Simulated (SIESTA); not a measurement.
A working SIESTA input for the (001) slab of LiCl (cut from a parent of space group no. 225; 4 atoms in the cell) (DFT, GGA PBEsol, numerical atomic orbitals DZP, PseudoDojo PBEsol standard norm-conserving potentials (rewritten from UPF to PSML)):

```
# files in the folder: Cl.psml Li.psml (PseudoDojo PBEsol standard)
SystemName  LiCl
SystemLabel LiCl

NumberOfAtoms                4
NumberOfSpecies              2
%block ChemicalSpeciesLabel
  1 17 Cl
  2 3 Li
%endblock ChemicalSpeciesLabel
LatticeConstant              3.595101 Ang
%block LatticeVectors
     1.000000000    0.000000000    0.000000000
    -1.000000000    1.000000000    0.000000000
     0.000000000    0.000000000    4.601289366
%endblock LatticeVectors
AtomicCoordinatesFormat      Ang
%block AtomicCoordinatesAndAtomicSpecies
    -1.769796320    1.760387941    9.492154738  1
    -0.028315015    0.068145139    6.886161930  1
    -0.062288720    0.101730573    9.633556609  2
    -1.734700944    1.664837347    7.072326724  2
%endblock AtomicCoordinatesAndAtomicSpecies

XC.functional                GGA
XC.authors                   PBEsol
PAO.BasisSize                DZP
PAO.EnergyShift              0.01 Ry
PAO.Polarization.NonPerturbative true
MeshCutoff                   400 Ry
%block kgrid.MonkhorstPack
    9   0   0  0.0
    0   6   0  0.0
    0   0   1  0.0
%endblock kgrid.MonkhorstPack
OccupationFunction           MP
OccupationMPOrder            1
ElectronicTemperature        50.0 meV

MaxSCFIterations             150
SCF.Mixer.Method             Pulay
SCF.Mixer.Weight             0.1
SCF.Mixer.History            8
SCF.DM.Tolerance             1.0E-05
Diag.ParallelOverK           true
WriteForces                  true
```

The run converged in 11 iterations: free energy E − TS -1285.4387 eV; top of the valence band (on the code's own zero) -6.89 eV; gap on the k-point mesh 5.25 eV; pressure averaged over the cell with its vacuum -0.75 GPa; largest force (vector length) 0.667 eV/Å. Each of these slips is then made, one at a time:

(1)
```diff
-MeshCutoff                   400 Ry
+MeshCutoff                   400 eV
```

(2)
```diff
-%block kgrid.MonkhorstPack
-    9   0   0  0.0
-    0   6   0  0.0
-    0   0   1  0.0
-%endblock kgrid.MonkhorstPack
```

Q: How does each altered input end?

A: 
(1) An energy in the wrong unit. The run converged in 12 iterations without an error; against the sound input the free energy drops by 249 meV/atom, the largest force goes from 0.667 to 5.835 eV/Å and the gap on the mesh goes from 5.250 to 5.224 eV.

(2) A single k-point for a small cell. The run converged in 11 iterations without an error; against the sound input the free energy rises by 991 meV/atom and the largest force goes from 0.667 to 0.900 eV/Å.

The starting cell comes from a database of computed structures (which also holds hypothetical and non-ambient phases and stackings), without a prior relaxation at this level. The slab is cut from that crystal, and its faces are unrelaxed. Its atoms were displaced at random. Spin polarisation is off, though cut faces can carry moments; a gap of a slab can lie between surface states. Values carry the incompleteness of an atom-centred basis.

Left out of this page: 4 runs of the series outside the window shown, repeating another row's setting, or not comparable; 1 run of the series stopped by limits of time or memory.
